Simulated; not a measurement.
The reference is AlN in the wurtzite structure (space group P6_3mc, No. 186).

```
AlN
1.0
    3.11381     0.00000     0.00000
   -1.55691     2.69664     0.00000
    0.00000     0.00000     4.98335
Al N
2 2
Direct
  0.33333   0.66667   0.00000
  0.66667   0.33333   0.50000
  0.33333   0.66667   0.38200
  0.66667   0.33333   0.88200
```

Cartesian axes are those of the cell as printed.

Level of theory: DFT with PBEsol, PAW potentials and a 420 eV plane-wave cutoff, without spin-orbit coupling.

Modification: uniaxial strain ε_xx = +1.20 %, all other strain components held at zero; the atoms relax in the strained cell.

Question: Predict the stress tensor and what it implies for the stiffness.

Answer: Stress of the strained cell less that of the base (GPa, compression positive):
```
  -4.41    0.00    0.00
   0.00   -1.60    0.00
   0.00    0.00   -1.25
```

Then −Δσ_ii/ε with ε = 0.0120 gives relaxed-ion elastic constants: C11 ≈ 368 GPa, C12 ≈ 134 GPa and C13 ≈ 104 GPa.

No phonon test of stability was made.
